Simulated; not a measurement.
```xyz
48
Lattice="5.3048 0.0000 0.0049 0.0000 10.1591 0.0000 0.0094 0.0000 10.2223" Properties=species:S:1:pos:R:3 pbc="T T T"
Zr     2.8156     3.7289     1.3263
Zr     2.8196     3.7309     6.4379
Zr     2.8141     8.8164     1.3286
Hf     2.8254     8.8047     6.4411
Hf     5.1328     3.7207     3.8827
Hf     5.1397     3.7258     8.9925
Hf     5.1343     8.8027     3.8840
Hf     5.1357     8.8114     8.9986
Hf     2.4786     1.3477     3.8850
Hf     2.4866     1.3564     8.9927
Hf     2.4826     6.4333     3.8789
Hf     2.4851     6.4384     8.9914
Hf     0.1683     1.3544     1.3275
Zr     0.1664     1.3427     6.4373
Zr     0.1624     6.4282     1.3243
Zr     0.1679     6.4301     6.4350
O      4.6053     4.7336     0.5882
O      4.6116     4.7327     5.6990
O      4.5964     9.8249     0.5886
O      4.5989     9.8086     5.7033
O      3.3853     4.7431     3.1517
O      3.3918     4.7530     8.2628
O      3.3805     9.8220     3.1570
O      3.3826     9.8308     8.2509
O      0.7255     0.3283     3.1373
O      0.7328     0.3371     8.2657
O      0.7346     5.4061     3.1493
O      0.7376     5.4159     8.2604
O      1.9418     0.3504     0.5897
O      1.9487     0.3342     5.6973
O      1.9545     5.4264     0.5854
O      1.9575     5.4255     5.6969
O      1.4375     2.7166     2.6094
O      1.4457     2.7274     7.7251
O      1.4399     7.8018     2.6129
O      1.4476     7.8136     7.7200
O      1.2020     2.7218     0.0479
O      1.2074     2.7165     5.1567
O      1.2015     7.8034     0.0448
O      1.2153     7.8061     5.1602
O      3.8630     2.3530     0.0515
O      3.8586     2.3556     5.1584
O      3.8551     7.4425     0.0480
O      3.8591     7.4373     5.1615
O      4.0953     2.3454     2.6113
O      4.0971     2.3573     7.7265
O      4.0934     7.4317     2.6164
O      4.0946     7.4424     7.7230
```

The mixing enthalpy is taken against the end members in the polar orthorhombic (Pca2_1) type (which need not be the stable form of every end member), relaxed in the same cell and mesh.

Computed with PBE (plane waves to 420 eV, PAW). Scalar-relativistic, without spin–orbit coupling; PBE gaps are too small against experiment. Its k-point mesh 4×2×2, Fermi–Dirac width 0.01 eV.

Task: Give the composition and order of this alloy cell, and its volume, bond lengths, mixing enthalpy and gap.

Result: A 48-atom cell of (Hf,Zr)O2 started in the polar orthorhombic (Pca2_1) structure, site fractions Hf 0.625, Zr 0.375, short-range order -0.33 among the nearest mixed sites (0 is random, a negative value favours unlike neighbours), space group Pc at the end.
* **volume per atom**: 11.48 Å³
* **Hf–O bonds**: 2.167 Å on average, from 2.043 to 2.287 (70)
* **O–Zr bonds**: 2.178 Å on average, from 2.041 to 2.297 (42)
* **mixing enthalpy per site of the mixed sublattice**: 1 meV
* **departure of the mean lattice parameter from Vegard's line**: under 0.15 %, inside the noise of the relaxations
* **PBE gap over the mesh and listed points off it**: 4.03 eV
